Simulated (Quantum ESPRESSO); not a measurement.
# Short convergence ladders for CuZn (P4mm, 2 atoms in the cell)

```
CuZn
1.0
    2.94115     0.00000     0.00000
    0.00000     2.94115     0.00000
    0.00000     0.00000     2.94115
Zn Cu
1 1
Direct
  0.50000   0.50000   0.51700
  0.00000   0.00000   0.00000
```

Base method: PBE, SSSP 1.1.2 efficiency (PBE) pseudopotentials (plane waves; Quantum ESPRESSO).

Base settings: ecutwfc = 50 Ry; ecutrho = 400 Ry; occupations = smearing; smearing = gauss; degauss = 0.0073499 Ry; potentials = {Zn: Zn_pbe_v1.uspp.F.UPF, Cu: Cu_pbe_v1.2.uspp.F.UPF}; K_POINTS = automatic 5 5 5 0 0 0; conv_thr = 1e-11 Ry.

The count of work is k-points × plane waves × bands × iterations; it is no time. Core times come from one kind of shared machine, to one figure; runs under 30 s give none.

**The k-point mesh**

The second cell is the first with its lattice scaled by 0.98.

Only quantities that move along the ladder and can be compared are tabulated.

| K_POINTS | free energy less the last step's (meV/atom) | energy of the compressed cell less the first (meV/atom) | pressure (GPa) | largest difference of a force vector from the last step's (eV/Å) | count of work / last | core time / last (rough) |
|---|---|---|---|---|---|---|
| automatic 2 2 2 0 0 0 | 77.50 | 15.45 | -1.84 | 0.020 | 0.020 | – |
| automatic 4 4 4 0 0 0 | -22.97 | 30.62 | 1.17 | 0.022 | 0.059 | – |
| automatic 5 5 5 0 0 0 | -2.15 | 38.76 | 2.83 | 0.001 | 0.061 | – |
| automatic 7 7 7 0 0 0 | -7.28 | 34.78 | 1.96 | 0.007 | 0.14 | – |
| automatic 9 9 9 0 0 0 | 8.53 | 36.29 | 2.32 | 0.001 | 0.24 | 0.4 |
| automatic 11 11 11 0 0 0 | -0.91 | 34.49 | 1.92 | 0.001 | 0.43 | 0.5 |
| automatic 14 14 14 0 0 0 | 0.00 | 34.98 | 2.02 | 0.000 | 1.0 | 1 |

Coarsest K_POINTS that holds the pressure within 1 GPa of the last step, with all finer ones: automatic 4 4 4 0 0 0, at 0.059 of the last step's count of work; the step before is off by 3.9 GPa.

Coarsest K_POINTS that holds the forces within 0.005 eV/Å of the last step, with all finer ones: automatic 9 9 9 0 0 0, at 0.24 of the last step's count of work and about 0.4 of the last step's time; the step before is off by 0.007 eV/Å.

Coarsest K_POINTS that holds the free energy within 2 meV/atom of the last step, with all finer ones: automatic 11 11 11 0 0 0, at 0.43 of the last step's count of work; the step before is off by 8.5 meV/atom.

**The k-point mesh at a smearing width of 0.3 eV**

In this ladder: degauss = 0.02205 Ry.

Only quantities that move along the ladder and can be compared are tabulated.

| K_POINTS | free energy less the last step's (meV/atom) | pressure (GPa) | largest difference of a force vector from the last step's (eV/Å) | count of work / last |
|---|---|---|---|---|
| automatic 4 4 4 0 0 0 | -27.97 | 1.19 | 0.019 | 0.037 |
| automatic 6 6 6 0 0 0 | 34.59 | 2.64 | 0.006 | 0.073 |
| automatic 12 12 12 0 0 0 | 1.53 | 2.22 | 0.001 | 0.38 |
| automatic 18 18 18 0 0 0 | 0.00 | 2.15 | 0.000 | 1.0 |

Coarsest K_POINTS that holds the free energy within 5 meV/atom of the last step, with all finer ones: automatic 12 12 12 0 0 0, at 0.38 of the last step's count of work; the step before is off by 35 meV/atom.

Coarsest K_POINTS that holds the pressure within 0.2 GPa of the last step, with all finer ones: automatic 12 12 12 0 0 0, at 0.38 of the last step's count of work; the step before is off by 0.48 GPa.

Coarsest K_POINTS that holds the forces within 0.005 eV/Å of the last step, with all finer ones: automatic 12 12 12 0 0 0, at 0.38 of the last step's count of work; the step before is off by 0.006 eV/Å.

**The mesh under tetrahedron occupations**

In this ladder: occupations = tetrahedra_opt; smearing = default; degauss = default.

Only quantities that move along the ladder and can be compared are tabulated.

| K_POINTS | free energy less the last step's (meV/atom) | pressure (GPa) | count of work / last | core time / last (rough) |
|---|---|---|---|---|
| automatic 5 5 5 0 0 0 | 93.64 | 2.57 | 0.023 | – |
| automatic 7 7 7 0 0 0 | 43.21 | 2.28 | 0.054 | – |
| automatic 11 11 11 0 0 0 | 9.95 | 2.08 | 0.17 | 0.2 |
| automatic 17 17 17 0 0 0 | 1.39 | 2.08 | 0.55 | 0.4 |
| automatic 21 21 21 0 0 0 | 0.00 | 2.08 | 1.0 | 1 |

Coarsest K_POINTS that holds the pressure within 0.05 GPa of the last step, with all finer ones: automatic 11 11 11 0 0 0, at 0.17 of the last step's count of work and about 0.2 of the last step's time; the step before is off by 0.21 GPa.

Coarsest K_POINTS that holds the free energy within 5 meV/atom of the last step, with all finer ones: automatic 17 17 17 0 0 0, at about 0.4 of the last step's time; the step before is off by 10.0 meV/atom.

On the base run: the starting cell has typed, rounded lattice constants, without a prior relaxation at this level. Its lattice was rescaled by up to half a per cent. One atom was moved a little off its site on purpose. Spin polarisation is off. Without a gap this mesh is coarse (it stands for a supercell whose shortest vector is 15 Å).
